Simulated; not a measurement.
Worked example: self-consistent single point of ZnGeP2 (I-42d, 8 atoms in the cell) in the unnamed code.

Level of theory: PBEsol, default PAW files made with PBE (plane waves; the unnamed code).

```
CELL_PARAMETERS angstrom
     -2.73403     2.73403     5.38998
      2.73403    -2.73403     5.38998
      2.73403     2.73403    -5.38998
ATOMIC_POSITIONS crystal
  Zn 0.75000 0.25000 0.50000
  Zn 0.00000 0.00000 0.00000
  Ge 0.25000 0.75000 0.50000
  Ge 0.50000 0.50000 0.00000
  P  0.12956 0.62500 0.00456
  P  0.37500 0.37956 0.50456
  P  0.62044 0.12500 0.99544
  P  0.87500 0.87044 0.49544
```

Reference input (self-consistent single point, DFT, HSE06, plane waves, default PAW files made with PBE): basis.ecutwfc = 420 eV; kpoints.mp_grid.grid = 3 3 3; hamiltonian.xc = hse06; hamiltonian.pseudopotentials = {kind: paw} (the program's default PAW files); scf.occupations.method = fixed. This run's input differs from it in these lines:

Unnamed-code input:
```diff
@@ -20,3 +20,3 @@
 hamiltonian:
-  xc: hse06
+  xc: pbesol
   pseudopotentials: { kind: paw }
```

Output, abridged:

```
SCF iter   1: F=—  HF=-18030.588329 eV  |F-HF|=—  |Δ(HF+E_count)|=         —  Δρ=3.79e-3  dr2=2.62e-2  ethr=1.77e-3  ⟨swp⟩=5.2  Hψ=997  notcnv=0  defer=32
all-band conjugate gradients solve this SCF's bands
preconditioner: auto → Resta (q_TF=auto, 2.385 Å⁻¹)
SCF iter   2: F=—  HF=-18030.577227 eV  |F-HF|=—  |Δ(HF+E_count)|=   1.11e-2  Δρ=1.36e-3  dr2=4.75e-3  ethr=3.64e-5  ⟨swp⟩=2.7  Hψ=452  notcnv=0  defer=36
   [... lines left out ...]
SCF iter   4: F=—  HF=-18030.575843 eV  |F-HF|=—  |Δ(HF+E_count)|=   5.31e-4  Δρ=2.74e-4  dr2=1.68e-4  ethr=2.39e-6  ⟨swp⟩=2.0  Hψ=391  notcnv=0  defer=35
SCF iter   5: F=—  HF=-18030.575871 eV  |F-HF|=—  |Δ(HF+E_count)|=   2.83e-5  Δρ=6.28e-5  dr2=6.12e-6  ethr=2.34e-7  ⟨swp⟩=2.0  Hψ=403  notcnv=0  defer=32
SCF iter   6: F=—  HF=-18030.575908 eV  |F-HF|=—  |Δ(HF+E_count)|=   3.70e-5  Δρ=2.35e-5  dr2=8.07e-7  ethr=8.51e-9  ⟨swp⟩=2.0  Hψ=471  notcnv=0  defer=29
SCF iter   7: F=-18030.575908 eV  HF=-18030.575908 eV  |F-HF|=4.17e-8  |Δ(HF+E_count)|=   1.96e-7  Δρ=7.39e-6  dr2=7.59e-8  ethr=1.39e-10  ⟨swp⟩=12.3  Hψ=1669  notcnv=0
SCF 1 converged in 7 iterations: F = -18030.575908 eV  dr2 = 7.59e-8
Free energy (F): -18030.575908 eV
Internal energy: -18030.575908 eV  (E = F + TS)
E sigma→0 (E₀):  -18030.575908 eV
Fermi energy:    7.166856 eV
--- Forces (eV/Å), atoms counted from 1 ---
  atom   1  Zn     0.00000000    -0.00000000     0.00000000
  atom   2  Zn     0.00000000     0.00000000     0.00000000
  atom   3  Ge     0.00000000    -0.00000000    -0.00000000
  atom   4  Ge     0.00000000     0.00000000    -0.00000000
  atom   5  P     -0.00000000    -0.11694008     0.00000000
  atom   6  P     -0.11694008    -0.00000000     0.00000000
  atom   7  P     -0.00000000     0.11694008     0.00000000
  atom   8  P      0.11694008    -0.00000000     0.00000000
--- Stress (GPa, compression-positive) ---
       -1.692135       0.000000       0.000000
        0.000000      -1.692135      -0.000000
        0.000000       0.000000      -1.884186
  P = ⅓ Tr σ = -1.7562 GPa (-17.562 kbar)
  The stress holds the Pulay correction. Without it, at fixed plane waves, as pw.x and ABINIT print it: P = -1.8041 GPa
```

The run converged in 7 iterations. Against the reference run the pressure goes from -0.24 to -1.76 GPa, the largest force goes from 0.201 to 0.117 eV/Å in size (the forces on the P atoms reverse their direction) and the gap on the mesh goes from 2.079 to 1.252 eV.

The starting cell comes from a database of computed structures (which also holds hypothetical and non-ambient phases and stackings), without a prior relaxation at this level. Its lattice was rescaled by a random factor within 2.5 % of one. The unnamed code's pressure includes its estimate of the finite-basis (Pulay) stress.
